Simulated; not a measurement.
# (Hf,W)N: HfW₇N₈

A 16-atom cell of (Hf,W)N started in the rock salt structure, site fractions Hf 0.125, W 0.875, short-range order -0.14 in the first shell of the mixed sites (0 is random, a negative value favours unlike neighbours), space group Fm-3m at the end, an ordered arrangement that its symmetry holds.

The mixing enthalpy is taken against the end members in the rock salt type (which need not be the stable form of WN), relaxed in the same cell and mesh, with WN held in the symmetric form, which may not be a minimum.

All values below come from PBE (plane waves to 420 eV, PAW). No spin–orbit coupling; with elements this heavy it can move edges by tenths of an eV. Its k-point mesh 5×5×5, Fermi–Dirac width 0.05 eV.

| Item | Value |
|---|---|
| volume per atom | 10.46 Å³ |
| N–W bonds | 2.182 Å on average, from 2.153 to 2.188 (42) |
| Hf–N bonds | 2.222 Å on average, from 2.222 to 2.222 (6) |
| mixing enthalpy per site of the mixed sublattice | -33 meV |
| departure of the mean lattice parameter from Vegard's line | under 0.15 %, inside the noise of the relaxations |

```yaml
crystal:
  lattice:
    - [0.00000, 4.37446, 4.37446]
    - [4.37446, 0.00000, 4.37446]
    - [4.37446, 4.37446, 0.00000]
  atoms:
    - { symbol: W, position: [0.00000, 0.00000, 0.00000] }
    - { symbol: Hf, position: [0.00000, 0.00000, 0.50000] }
    - { symbol: W, position: [0.00000, 0.50000, 0.00000] }
    - { symbol: W, position: [0.00000, 0.50000, 0.50000] }
    - { symbol: W, position: [0.50000, 0.00000, 0.00000] }
    - { symbol: W, position: [0.50000, 0.00000, 0.50000] }
    - { symbol: W, position: [0.50000, 0.50000, 0.00000] }
    - { symbol: W, position: [0.50000, 0.50000, 0.50000] }
    - { symbol: N, position: [0.25396, 0.25396, 0.24604] }
    - { symbol: N, position: [0.25000, 0.25000, 0.75000] }
    - { symbol: N, position: [0.25396, 0.74604, 0.24604] }
    - { symbol: N, position: [0.25396, 0.74604, 0.75396] }
    - { symbol: N, position: [0.74604, 0.25396, 0.24604] }
    - { symbol: N, position: [0.74604, 0.25396, 0.75396] }
    - { symbol: N, position: [0.75000, 0.75000, 0.25000] }
    - { symbol: N, position: [0.74604, 0.74604, 0.75396] }
```
